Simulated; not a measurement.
Base system: InAs in the zinc blende structure (space group F-43m, No. 216; a = 6.186 Å). Axes: x, y, z lie along the cube axes.

Computed with PBE, no spin-orbit coupling.

Before the change:

| Property | Result |
|---|---|
| Pressure | 0.0 GPa |
| Shortest interatomic distance | 2.679 Å |

Now apply this change: the cell is compressed by 3.00 % along z with no lateral relaxation, atoms relaxed at fixed cell.

Problem. Estimate the effect on the pressure.

Solution. The pressure (mean of the normal stresses, compression positive) goes from zero to 1.6 GPa.

Problem. How does this affect the energy relative to the base?

Solution. The energy rises by 6.0 meV/atom.

Problem. What does the calculation give for the shortest interatomic distance after the change?

Solution. The shortest interatomic distance shrinks by 0.027 Å to 2.652 Å.

The cells carry an imposed strain or load. Whether these cells are dynamically stable was not tested. The final runs are not spin-polarised.
